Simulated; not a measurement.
As on the Si site + As on the Si site (silicon host)

Calculation: PBE, PAW (plane waves to 420 eV). The supercell holds 64 host sites (2×2×2 repeats of the unit cell), with a 2×2×2 shifted k-point sampling for the final energies. Sites at the start: the Si site; Si 2.37 Å away. Charged cells carry a point-charge image correction with potential alignment at far atoms. Dielectric constants: PBE linear response of the host. Host gap at this level: 0.61 eV. Finite-size and sampling errors can reach tenths of an eV here. PBE underestimates the host's gap, which shifts levels and can delocalise carriers. Spin–orbit coupling is left out. Each state is the lowest found from its start.

Formation energies E_f are given with the Fermi level at the valence-band maximum. Chemical conditions: impurity bounded by its compound with the host (Δμ(Si) = 0.00 eV, Δμ(As) = -0.13 eV, bounded by SiAs2 (Pbam); only phases computed here count, gases as isolated molecules at 0 K). Reference phases: As: rhombohedral As, Si: silicon.

```json
[
 {"charge": "+2", "moment (μB)": "not spin-polarised", "point group": "D3d", "largest move off a lattice site (Å)": "0.10", "image correction with alignment (eV)": "0.83", "E_f, impurity bounded by its compound with the host (eV)": "0.70"},
 {"charge": "+1†", "moment (μB)": "fractional", "point group": "–", "largest move off a lattice site (Å)": "0.13", "image correction with alignment (eV)": "0.29", "E_f, impurity bounded by its compound with the host (eV)": "–"},
 {"charge": "0", "moment (μB)": "not spin-polarised", "point group": "D3d", "largest move off a lattice site (Å)": "0.17", "image correction with alignment (eV)": "0.00", "E_f, impurity bounded by its compound with the host (eV)": "1.30"}
]
```

† Not settled in this cell, so no level is given: charge +1: fractional moment, a level filled in part.

Point groups are those of the whole cell at tolerances of 0.03 and 0.1 Å ("near" where only the looser one holds); none is given for unsettled states.

Starting moments that weren't kept: charge +1 began with 1 μB and ended with 0.5.

All states together cost about 50 core-minutes (a rough figure).
